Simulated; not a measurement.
Base system: VN in the rock salt structure (space group Fm-3m, No. 225; a = 4.1181 Å; relaxed with 0.1 eV smearing). Axes: x, y, z lie along the cube axes.

Computed with DFT with PBE, PAW potentials and a 420 eV plane-wave cutoff, scalar-relativistic without spin-orbit coupling.

A first run, uniaxial strain ε_xx = +1.66 %, gives secant values C11 ≈ 550 GPa and C12 ≈ 160 GPa from its stress. A second run applies biaxial strain −1.44 %, plane normal [001], relaxed out of plane.

What does linear elasticity predict for −ε⊥/ε∥ in the second run, and what does the run give?

Linear elasticity: 2 C12/C11 = 0.58. The run gives 0.56; any difference comes from nonlinear terms at these strains and numerical noise.

No phonon test of stability was made. All final runs are without spin polarisation.
